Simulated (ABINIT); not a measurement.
**ABINIT run on SrMg5 (P-6m2, 6 atoms in the cell): self-consistent single point**

Computed with PBEsol, norm-conserving pseudopotentials (PseudoDojo nc-sr-04 PBEsol standard) (plane waves; ABINIT).

The input file:

```
# SrMg5, PseudoDojo nc-sr-04 PBEsol standard
pp_dirpath "./"
pseudos "Sr.upf, Mg.upf"
acell 3*1.0
rprim
         6.6555774510    0.0000000384    0.0000000000
        -3.3277887587    5.7638991302    0.0000000000
         0.0000000000    0.0000000000   29.0586776663
natom 6
ntypat 2
znucl 38 12
typat 1 2 2 2 2 2
xcart
         1.7609899504    1.0167080354    0.0000000000
         0.0000000000    0.0000000000   12.4123139961
         0.0000000000    0.0000000000    2.9648760039
         1.7609899504    1.0167080354   10.0583737509
         1.7609899504    1.0167080354    5.3188162491
         0.0000000000    0.0000000000    7.6885950000
      Angstrom
ecut 84 Ry
ixc -116133
occopt 7
tsmear 0.00499791
nband 39
kptopt 1
ngkpt 7 7 2
nshiftk 1
shiftk 0 0 0
nstep 100
tolvrs 1.0e-10
prtwf 0
prtden 0
```

Log, with long lists cut:

```
 Symmetries : space group P-6 m 2 (#187); Bravais hP (primitive hexag.)

 -outvars: echo values of preprocessed input variables --------
            acell      1.0000000000E+00  1.0000000000E+00  1.0000000000E+00 Bohr
             ecut      4.20000000E+01 Hartree
              ixc     -116133
         kptrlatt        7    0    0      0    7    0      0    0    2
          kptrlen      4.65890422E+01
            natom           6
            nband          39
            ngfft          40      40     180
             nkpt          16
            nstep         100
             nsym          12
           ntypat           2
           occopt           7
            rprim      6.6555774510E+00  3.8400000000E-08  0.0000000000E+00
                      -3.3277887587E+00  5.7638991302E+00  0.0000000000E+00
                       0.0000000000E+00  0.0000000000E+00  2.9058677666E+01
          spgroup         187
           tolvrs      1.00000000E-10
           tsmear      4.99791000E-03 Hartree
            typat      1  2  2  2  2  2
             xred      6.6666666958E-01  3.3333333478E-01  0.0000000000E+00
                       2.9154015498E-09  1.4475504499E-09  8.0719000134E-01
                       2.9154015498E-09  1.4475504499E-09  1.9280999866E-01
                       6.6666666958E-01  3.3333333478E-01  6.5411000067E-01
                       6.6666666958E-01  3.3333333478E-01  3.4588999933E-01
                       2.9154015498E-09  1.4475504499E-09  5.0000000000E-01
            znucl       38.00000   12.00000

== DATASET  1 ==================================================================

 Real(R)+Recip(G) space primitive vectors, cartesian coordinates (Bohr,Bohr^-1):
 R(1)=  6.6555775  0.0000000  0.0000000  G(1)=  0.1502499  0.0867468  0.0000000
 R(2)= -3.3277888  5.7638991  0.0000000  G(2)= -0.0000000  0.1734937  0.0000000
 R(3)=  0.0000000  0.0000000 29.0586777  G(3)=  0.0000000  0.0000000  0.0344131
 Unit cell volume ucvol=  1.1147512E+03 bohr^3
 Angles (23,13,12)=  9.00000000E+01  9.00000000E+01  1.20000000E+02 degrees

 getcut: wavevector=  0.0000  0.0000  0.0000  ngfft=  40  40 180
         ecut(hartree)=     42.000   => boxcut(ratio)=   2.06008

12 -116133 2 -1 1834                          pspcod,pspxc,lmax,lloc,mmax
     nproj     2     2     2

12 -116133 1 -1 1510                          pspcod,pspxc,lmax,lloc,mmax
     nproj     2     2     0

   3.50236566E+03                                ecore*ucvol(ha*bohr**3)

_setup2: Arith. and geom. avg. npw (full set) are   14491.173   14491.156

--- !BeginCycle
solver: {iscf: 7, nstep: 100, nline: 4, wfoptalg: 0, }
tolerances: {tolvrs: 1.00E-10, }
...

     iter   Etot(hartree)      deltaE(h)  residm     vres2
 ETOT  1  -329.82078050253    -3.298E+02 4.369E-01 7.713E+04
 ETOT  2  -330.55164985430    -7.309E-01 5.729E-03 1.912E+04
 ETOT  3  -330.69514981115    -1.435E-01 1.757E-03 4.890E+02
 ETOT  4  -330.69889737146    -3.748E-03 7.441E-04 3.973E-01
 ETOT  5  -330.69890081892    -3.447E-06 3.739E-04 1.748E-01
 ETOT  6  -330.69890239106    -1.572E-06 1.049E-04 2.754E-03
 ETOT  7  -330.69890243539    -4.432E-08 6.409E-05 4.441E-04
 ETOT  8  -330.69890243970    -4.317E-09 2.849E-05 3.183E-06
 ETOT  9  -330.69890243973    -2.802E-11 1.311E-05 3.418E-09
 ETOT 10  -330.69890243972     1.484E-11 8.204E-06 1.478E-09
 ETOT 11  -330.69890243972    -3.752E-12 3.884E-06 4.691E-12

 At SCF step   11       vres2   =  4.69E-12 < tolvrs=  1.00E-10 =>converged.

 Cartesian components of stress tensor (hartree/bohr^3)
  sigma(1 1)=  4.76075822E-05  sigma(3 2)=  0.00000000E+00
  sigma(2 2)=  4.76075822E-05  sigma(3 1)=  0.00000000E+00
  sigma(3 3)= -4.59580161E-05  sigma(2 1)= -2.75350310E-14

 ----iterations are completed or convergence reached----

 reduced coordinates (array xred) for    6 atoms
       0.666666669582      0.333333334781      0.000000000000
       0.000000002915      0.000000001448      0.807190001343
       0.000000002915      0.000000001448      0.192809998657
       0.666666669582      0.333333334781      0.654110000674
       0.666666669582      0.333333334781      0.345889999326
       0.000000002915      0.000000001448      0.500000000000
 cartesian forces (eV/Angstrom) at end:
    1      0.00000000000000    -0.00000000000000     0.00000000000000
    2      0.00000000000000     0.00000000000000     0.18847802458890
    3     -0.00000000000000     0.00000000000000    -0.18847802458890
    4      0.00000000000000    -0.00000000000000    -0.11048405641101
    5      0.00000000000000    -0.00000000000000     0.11048405641101
    6      0.00000000000000    -0.00000000000000     0.00000000000000
 frms,max,avg= 7.2824517E-02 1.8847802E-01   0.000E+00  0.000E+00  0.000E+00 e/A
 length scales=  1.000000000000  1.000000000000  1.000000000000 bohr
              =  0.529177208590  0.529177208590  0.529177208590 angstroms
 Fermi (or HOMO) energy (hartree) =   0.14870   Average Vxc (hartree)=  -0.31338
 Eigenvalues (hartree) for nkpt=  16  k points:
 kpt#   1, nband= 39, wtk=  0.01020, kpt=  0.0000  0.0000  0.0000 (reduced coord)
  -2.63957   -2.63957   -2.63883   -2.63871   -2.63871   -1.42568   -1.42549   -1.42513
  -1.42513   -1.42512   -1.42512   -1.42452   -1.42441   -1.42441   -1.42441   -1.42441
  -1.42435   -1.42435   -1.42403   -1.42402   -1.16598   -0.50539   -0.49180   -0.49180
  -0.08425   -0.06111   -0.03490    0.02624    0.03530    0.12666    0.13594    0.23496
   0.26533    0.26533    0.30561    0.35746    0.35746    0.38957    0.45008
      occupation numbers for kpt#   1
   2.00000    2.00000    2.00000    2.00000    2.00000    2.00000    2.00000    2.00000
   2.00000    2.00000    2.00000    2.00000    2.00000    2.00000    2.00000    2.00000
   2.00000    2.00000    2.00000    2.00000    2.00000    2.00000    2.00000    2.00000
   2.00000    2.00000    2.00000    2.00000    2.00000    2.00000    1.99970    0.00000
   0.00000    0.00000    0.00000    0.00000    0.00000    0.00000    0.00000
 prteigrs : prtvol=0 or 1, do not print more k-points.

--- !EnergyTerms
comment             : Components of total free energy in Hartree
kinetic             :  1.78360259279732E+02
hartree             :  1.22857690344144E+02
xc                  : -4.71437821321595E+01
Ewald energy        : -1.46983088592082E+02
psp_core            :  3.14183608634554E+00
local_psp           : -3.55553456207495E+02
non_local_psp       : -8.53774872544903E+01
internal            : -3.30698028476007E+02
'-kT*entropy'       : -8.73963713182396E-04
total_energy        : -3.30698902439720E+02
total_energy_eV     : -8.99877477636791E+03
band_energy         : -7.37341737113396E+01
...

-Cartesian components of stress tensor (GPa)         [Pressure= -4.8307E-01 GPa]
- sigma(1 1)=  1.40066319E+00  sigma(3 2)=  0.00000000E+00
- sigma(2 2)=  1.40066319E+00  sigma(3 1)=  0.00000000E+00
- sigma(3 3)= -1.35213129E+00  sigma(2 1)= -8.10108444E-10

 Calculation completed.
```

The run converged in 11 iterations.

The starting cell comes from a database of computed structures (which also holds hypothetical and non-ambient phases and stackings), without a prior relaxation at this level.

Cost on one core of a shared machine: roughly 6 min.
